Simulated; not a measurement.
# wurtzite CdS (P6_3mc) under hydrostatic pressure

Cell and atoms are relaxed with PBEsol to each stress (compression positive); bands and masses by PBEsol with spin-orbit coupling, rigid bands (plane waves, PAW).

CdS is taken in the hexagonal space group P6₃mc (No. 186), the wurtzite structure, Pearson symbol hP4. Conventional cell: a = b = 4.1243 Å, c = 6.7092 Å, α = β = 90.00°, γ = 120.00°. Cd on 2b is coordinated by 4 S at 2.521–2.527 Å (tetrahedral). S on 2b has 4 Cd at 2.521–2.527 Å (tetrahedral). (Neighbours: up to the widest gap in distance over summed covalent radii, below 1.35, at either atom; cation-cation and far metal-metal contacts left out.)

| stress (GPa) | ln(V/V₀) (%) | gap (eV) | mean mₑ* |
|---|---|---|---|
| -2.00 | 3.54 | 1.002 | 0.127 |
| 0 | 0 | 1.081 | 0.133 |
| 2.00 | -3.06 | 1.145 | 0.137 |
| 5.00 | -6.98 | 1.227 | 0.143 |
| 10.00 | -12.33 | 1.328 | 0.150 |

 Masses are conductivity masses at 300 K in electron masses, harmonic means over x, y and z.

Task: Estimate the bulk modulus from the two loads next to zero.

Result: B ≈ −Δp/Δln V = 4.00 GPa/6.60 % = 61 GPa (PBEsol), a mean over this interval.

Task: How fast does the gap move on either side of zero load?

Result: Under tension, (1.002 − 1.081) eV over -2.00 GPa ≈ 39 meV/GPa, or about -2.2 eV per unit ln V; under compression, (1.145 − 1.081) eV over 2.00 GPa = 32 meV/GPa, or about -2.1 eV per unit ln V. The gap moves more slowly under compression, and its slope per GPa keeps falling at the higher loads. Per unit ln V the two sides are closer, because the crystal stiffens as it is compressed.

Masses are those of dilute carriers in rigid bands with one relaxation time, without polarons. Third decimals of gaps are kept for the arithmetic. Every relaxation keeps the wurtzite phase (space group P6_3mc under this load), so a transition, a distortion that breaks the symmetry or fracture can't show.
